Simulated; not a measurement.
Start of a relaxation of polar orthorhombic HfO2 with Ce, 48 sites, prepared with a machine-learned potential:

```xyz
48
Lattice="10.5877 0.0000 0.0000 0.0000 10.1382 0.0000 0.0000 0.0000 5.1012" Properties=species:S:1:pos:R:3 pbc="T T T"
Ce     2.7667     3.7824     1.3562
Hf     2.8245     8.7898     1.3260
Hf     8.1169     3.7205     1.3275
Hf     8.1031     8.7956     1.3313
Hf     5.1594     3.7109     3.8928
Hf     5.1214     8.7945     3.8874
Hf    10.3898     3.7065     3.8673
Hf    10.3906     8.7878     3.8779
Hf     2.4697     1.3062     3.9142
Hf     2.4691     6.4843     3.8610
Hf     7.7564     1.3499     3.8813
Hf     7.7721     6.4131     3.8783
Hf     0.1430     1.3194     1.3532
Hf     0.1528     6.4495     1.3134
Hf     5.4693     1.3468     1.3288
Hf     5.5065     6.4417     1.3395
O      4.6665     4.7711     0.5833
O      4.5817     9.7942     0.5958
O      9.8941     4.7331     0.5743
O      9.8475     9.8090     0.5673
O      3.4075     4.7614     3.3111
O      3.3565     9.7800     3.1437
O      8.6710     4.7351     3.1277
O      8.6500     9.8209     3.1106
O      0.7172     0.2840     3.1275
O      0.7616     5.3467     3.0554
O      6.0080     0.3262     3.1314
O      6.0473     5.3952     3.1115
O      1.9365     0.3357     0.6034
O      1.8917     5.5474     0.5217
O      7.2133     0.3246     0.5692
O      7.2607     5.4098     0.5719
O      1.3641     2.6303     2.6644
O      1.4214     7.7796     2.5604
O      6.7371     2.7125     2.6007
O      6.7357     7.7881     2.5974
O      1.1380     2.6436     0.0351
O      1.1974     7.8388     0.0168
O      6.5172     2.7190     0.0579
O      6.5108     7.7809     0.0403
O      3.9216     2.2878     0.0148
O      3.8552     7.4500     0.0288
O      9.1211     2.3639     0.0415
O      9.1442     7.4299     0.0541
O      4.1063     2.3255     2.6225
O      4.0902     7.4252     2.5820
O      9.3553     2.3449     2.5920
O      9.3677     7.4223     2.6063
```

Method: PBE (plane waves to 420 eV, PAW). No spin–orbit coupling; the runs are not spin-polarised; cerium has no Hubbard term. Its k-point mesh 2×2×4, Fermi–Dirac width 0.01 eV.

Held fixed: nothing of the cell; free forces relaxed under 0.03 eV/Å.

Task: What does it relax into, and how much energy is released?

Result: The energy falls by 0.128 eV, and the end has space group P1.

```xyz
48
Lattice="10.6307 0.0041 0.0229 0.0040 10.1958 -0.0275 0.0110 -0.0139 5.1282" Properties=species:S:1:pos:R:3 pbc="T T T"
Ce     2.7711     3.8140     1.3797
Hf     2.8419     8.8412     1.3114
Hf     8.1507     3.7448     1.3365
Hf     8.1363     8.8519     1.3231
Hf     5.1888     3.7244     3.9191
Hf     5.1580     8.8365     3.8904
Hf    10.4519     3.7219     3.8958
Hf    10.4481     8.8361     3.8812
Hf     2.4924     1.3095     3.9353
Hf     2.4873     6.5166     3.8582
Hf     7.7961     1.3512     3.9082
Hf     7.8144     6.4420     3.8904
Hf     0.1497     1.3205     1.3443
Hf     0.1487     6.4812     1.2851
Hf     5.4826     1.3600     1.3383
Hf     5.5334     6.4717     1.3377
O      4.6876     4.7858     0.6057
O      4.6063     9.8431     0.5909
O      9.9256     4.7631     0.5711
O      9.8928     9.8575     0.5700
O      3.4544     4.7918     3.3229
O      3.3817     9.8252     3.1502
O      8.7285     4.7630     3.1448
O      8.6954     9.8630     3.1275
O      0.7288     0.2777     3.1418
O      0.7986     5.3527     3.0215
O      6.0364     0.3280     3.1699
O      6.0837     5.4263     3.1407
O      1.9459     0.3355     0.6141
O      1.8847     5.5625     0.4822
O      7.2424     0.3355     0.5952
O      7.2937     5.4499     0.5835
O      1.3853     2.6336     2.6766
O      1.4308     7.8171     2.5524
O      6.7700     2.7285     2.6288
O      6.7754     7.8332     2.6129
O      1.1358     2.6565     0.0310
O      1.2017     7.8862    -0.0050
O      6.5463     2.7447     0.0762
O      6.5361     7.8376     0.0408
O      3.9404     2.2956     0.0315
O      3.8696     7.4784     0.0267
O      9.1574     2.3728     0.0576
O      9.1815     7.4687     0.0528
O      4.1268     2.3384     2.6546
O      4.1168     7.4596     2.5904
O      9.4030     2.3555     2.6208
O      9.4160     7.4557     2.6194
```
